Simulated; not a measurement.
Given:

End structure of the (10-10) surface of wurtzite CdSe in its 1x1 cell (cut with top plane Cd + Se, bottom plane Cd + Se), outermost plane spacing 1.27 Å in the ideal cut:

```
CELL_PARAMETERS angstrom
      4.38283     0.00000     0.00000
      0.00000     7.15461     0.00000
      0.00000     0.00000    29.00000
ATOMIC_POSITIONS crystal
  Cd 0.50000 0.05219 0.30345
  Se 0.50000 0.38851 0.27388
  Cd 0.00000 0.48167 0.32043
  Se 0.00000 0.86806 0.32697
  Cd 0.00000 0.99172 0.41531
  Se 0.00000 0.36778 0.41025
  Cd 0.50000 0.48874 0.45424
  Se 0.50000 0.86533 0.45809
  Cd 0.50000 0.98874 0.54576
  Se 0.50000 0.36533 0.54191
  Cd 0.00000 0.49172 0.58469
  Se 0.00000 0.86778 0.58975
  Cd 0.00000 0.98167 0.67957
  Se 0.00000 0.36806 0.67303
  Cd 0.50000 0.55219 0.69655
  Se 0.50000 0.88851 0.72612
```

Model: 16-atom slab, Cd8Se8, 12.7 Å thick at the start, 6x4x1 mesh, Fermi-Dirac 0.025 eV, dipole correction, all atoms relaxed; symmetry of the start imposed; no spin, no spin-orbit, no U.

Task: Estimate the gap of the slab on its k-mesh that PBE run with an electronic-structure code returns for this input.

Result: 1.01 eV

Task: Predict the highest filled level below the top vacuum level from PBE.

Result: 5.70 eV

Task: What is the computed ionisation potential (bulk valence edge below the top vacuum level) (PBE)?

Result: 5.72 eV

Task: Give the electron affinity (the ionisation potential less the bulk band gap) at the level PBE.

Result: 5.18 eV
